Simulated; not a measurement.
Consider the following.

End structure of the (110) surface of chalcopyrite CuInS2 in its 1x1 cell (cut with top plane Cu + In + 2 S, bottom plane Cu + In + 2 S), outermost plane spacing 0.12 Å in the ideal cut (in the relaxation 2 Cu–In bonds formed):

```xyz
28
Lattice="6.8599 0.0000 0.0000 2.3208 6.4554 0.0000 0.0000 0.0000 28.5000" Properties=species:S:1:pos:R:3 pbc="T T T"
S      1.2204     0.7658     8.2414
Cu     3.1743    -0.1690     8.8842
In     0.7669     3.1306     8.8167
S      5.5867     4.1997     8.1518
S      4.5848     0.9807    10.2206
Cu     4.7779     3.3309    10.1094
In     0.0397    -0.0278    10.2984
S      2.4823     3.9341    10.4314
S      5.8439     3.9811    12.1414
Cu     1.1980     3.2403    12.2564
In     3.4618     0.0465    12.2847
S      1.1009     0.9154    12.3960
S      2.2814     4.1449    14.1236
Cu     0.0183     0.0129    14.2500
In     4.6447     3.2659    14.2500
S      4.6723     0.7445    14.3764
S      1.2338     0.7263    16.1040
Cu     3.4546     0.0311    16.2436
In     1.2150     3.2419    16.2153
S      5.7234     4.1524    16.3586
S      4.5419     1.0050    18.0686
Cu     4.7510     3.3692    18.3906
In    -0.0127     0.0467    18.2016
S      2.4740     3.9827    18.2794
S      5.8421     3.8364    20.3482
Cu     0.9149     3.0443    19.6158
In     3.2055    -0.3374    19.6833
S      1.1336     0.8894    20.2586
```

Model: 28-atom slab, Cu7In7S14, 12.1 Å thick at the start, 4x4x1 mesh, Fermi-Dirac 0.025 eV, dipole correction, single point; on the structure that PBE left under its start's symmetry; no spin, no spin-orbit, no U.

Question: Predict the highest filled level below the top vacuum level from r2SCAN, at the PBE geometry.

Answer: 5.19 eV

Question: What is the computed surface energy (mean of both faces) (r2SCAN, at the PBE geometry)?

Answer: 0.51 J/m²

Question: What is the computed gap of the slab on its k-mesh (r2SCAN, at the PBE geometry)?

Answer: 0.66 eV
